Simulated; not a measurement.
Start of a relaxation of (BeTe)6/(ZnSe)6 zinc blende (001) superlattice on BeTe:

```
CELL_PARAMETERS angstrom
      4.00514     0.00000     0.00000
      0.00000     4.00514     0.00000
      0.00000     0.00000    34.38733
ATOMIC_POSITIONS crystal
  Be 0.00000 0.00000 0.00000
  Te 0.50000 0.00000 0.04117
  Be 0.50000 0.50000 0.08234
  Te 0.00000 0.50000 0.12352
  Be 0.00000 0.00000 0.16469
  Te 0.50000 0.00000 0.20586
  Be 0.50000 0.50000 0.24703
  Te 0.00000 0.50000 0.28820
  Be 0.00000 0.00000 0.32938
  Te 0.50000 0.00000 0.37055
  Be 0.50000 0.50000 0.41172
  Te 0.00000 0.50000 0.45289
  Zn 0.00000 0.00000 0.49456
  Se 0.50000 0.00000 0.53672
  Zn 0.50000 0.50000 0.57888
  Se 0.00000 0.50000 0.62104
  Zn 0.00000 0.00000 0.66320
  Se 0.50000 0.00000 0.70537
  Zn 0.50000 0.50000 0.74753
  Se 0.00000 0.50000 0.78969
  Zn 0.00000 0.00000 0.83185
  Se 0.50000 0.00000 0.87401
  Zn 0.50000 0.50000 0.91617
  Se 0.00000 0.50000 0.95833
```

Method: PBE (plane waves to 420 eV, PAW). Scalar-relativistic, without spin–orbit coupling. Its k-point mesh 6×6×1, Fermi–Dirac width 0.01 eV.

Held fixed: cell quantities a, b, angles; free forces relaxed under 0.02 eV/Å.

What does it relax into, and how much energy is released?

The energy falls by 0.330 eV, and the end has space group Pmm2, which the start had and the run cannot lower.

```
CELL_PARAMETERS angstrom
      4.00514     0.00000     0.00000
      0.00000     4.00514     0.00000
      0.00000     0.00000    34.41795
ATOMIC_POSITIONS crystal
  Be 0.00000 0.00000 0.99679
  Te 0.50000 0.00000 0.03800
  Be 0.50000 0.50000 0.07902
  Te 0.00000 0.50000 0.12015
  Be 0.00000 0.00000 0.16126
  Te 0.50000 0.00000 0.20238
  Be 0.50000 0.50000 0.24350
  Te 0.00000 0.50000 0.28461
  Be 0.00000 0.00000 0.32573
  Te 0.50000 0.00000 0.36685
  Be 0.50000 0.50000 0.40811
  Te 0.00000 0.50000 0.44865
  Zn 0.00000 0.00000 0.49777
  Se 0.50000 0.00000 0.53997
  Zn 0.50000 0.50000 0.58227
  Se 0.00000 0.50000 0.62445
  Zn 0.00000 0.00000 0.66666
  Se 0.50000 0.00000 0.70885
  Zn 0.50000 0.50000 0.75105
  Se 0.00000 0.50000 0.79325
  Zn 0.00000 0.00000 0.83544
  Se 0.50000 0.00000 0.87765
  Zn 0.50000 0.50000 0.91981
  Se 0.00000 0.50000 0.96250
```
